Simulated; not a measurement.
## A computed series for Cu3SbS4: response to strain

Start from Cu3SbS4 (space group I-42m, No. 121; a = 5.3398 Å, c = 10.6351 Å). Axes: x, y, z lie along a, b, c of the conventional cell.

Strains are applied to the cell and any free atomic positions relax; under biaxial strain the out-of-plane vector relaxes too.

Computed with PBEsol (PAW; 420 eV plane waves; no spin-orbit coupling).

Notes on the quantities. energy relative to the base: free energy F; pressure: mean of the normal stresses, compression positive.

```tsv
variant	volume per atom	energy relative to the base	pressure
base	18.95 Å³	0 meV/atom	0.0 GPa
biaxial strain −2.25 %, plane normal [001], relaxed out of plane	18.66 Å³	+5.0 meV/atom	1.3 GPa
biaxial strain −1.50 %, plane normal [001], relaxed out of plane	18.76 Å³	+2.2 meV/atom	0.8 GPa
biaxial strain −0.75 %, plane normal [001], relaxed out of plane	18.86 Å³	+0.5 meV/atom	0.4 GPa
```

PBEsol makes Cu3SbS4 a metal here, though the real material (famatinite) is a semiconductor. All four rows use a 12×12×12 k-mesh. No phonon test of stability was made. All final runs are without spin polarisation.
